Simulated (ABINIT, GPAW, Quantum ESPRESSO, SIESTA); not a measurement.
# One structure in several programs: AlNi (Pm-3m, 2 atoms in the cell)

Self-consistent single point, at a second geometry (lattice scaled by 0.98). First geometry:

```
CELL_PARAMETERS angstrom
      2.85971     0.00000     0.00000
      0.00000     2.85971     0.00000
      0.00000     0.00000     2.85971
ATOMIC_POSITIONS crystal
  Al 0.50000 0.50000 0.50000
  Ni 0.00000 0.00000 0.00000
```

Shared settings, as Quantum ESPRESSO writes them: occupations = smearing; smearing = gauss; degauss = 0.0099958 Ry; K_POINTS = automatic 15 15 15 0 0 0. Potentials and cutoffs stand in the table.

| code | model | ΔF from the first geometry (meV/atom) | pressure (GPa) | cutoff |
|---|---|---|---|---|
| Quantum ESPRESSO | PBE, PseudoDojo standard norm-conserving (PBE) pseudopotentials | 51.0 | 18.51 | 100 Ry |
| ABINIT | PBE, PAW (JTH v2.0 PBE PAW) | 53.3 | 12.25 | 60 Ry |
| SIESTA | GGA PBE, numerical atomic orbitals DZP, PseudoDojo PBE standard norm-conserving potentials (rewritten from UPF to PSML) | 45.7 | 17.40 | grid 300 Ry |
| GPAW | PBE, GPAW PAW datasets PBE (gpaw-data 1.0.1) | 57.0 | 20.20 | 850 eV |

For ABINIT (by 6.7 GPa) the energy change implies a higher mean pressure, against the two pressures, than for the other programs. ABINIT's printed pressure is thus too low for its own energies. Finite-basis (Pulay) stress is one possible cause, but no run at another cutoff tests it here.

On Quantum ESPRESSO's run: spin polarisation is off.

The spread over the programs that give each value: ΔF from the first geometry within 11.3 meV/atom; pressure within 7.95 GPa, most of it from ABINIT's inconsistent pressure.

SIESTA uses small atom-centred bases, whose incompleteness enters pressures, forces and empty levels differently from a plane-wave cutoff.

The starting cell comes from a database of computed structures (which also holds hypothetical and non-ambient phases and stackings), without a prior relaxation at this level. For this run, on top of that: lattice scaled by 0.98.

Left out of this page: Elk and FLEUR (not drawn, or without a comparable value).
